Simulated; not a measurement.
Take PbTiO3 (space group P4mm, No. 99) as the base.

```yaml
crystal:
  lattice:
    - [3.84262, 0.00000, 0.00000]
    - [0.00000, 3.84262, 0.00000]
    - [0.00000, 0.00000, 4.48585]
  atoms:
    - { symbol: Ti, position: [0.50000, 0.50000, 0.47505] }
    - { symbol: Pb, position: [0.00000, 0.00000, 0.02357] }
    - { symbol: O, position: [0.50000, 0.50000, 0.86318] }
    - { symbol: O, position: [0.50000, 0.00000, 0.37210] }
    - { symbol: O, position: [0.00000, 0.50000, 0.37210] }
```

Cartesian axes are those of the cell as printed.

Method: r2SCAN, no spin-orbit coupling, earlier PAW set.

Before the change:

The shortest interatomic distance is 1.741 Å.

One thing is altered: tensile biaxial strain of 1.67 % in the plane normal to [001], as in epitaxy on a mismatched substrate; the out-of-plane cell vector and the atoms relax.

Problem. Predict the new out-of-plane strain and shortest interatomic distance.

Solution. The out-of-plane strain comes out as -4.91 %; the shortest interatomic distance goes up by 0.009 Å to 1.750 Å.

Stability against distortions was not tested. The final runs are not spin-polarised.
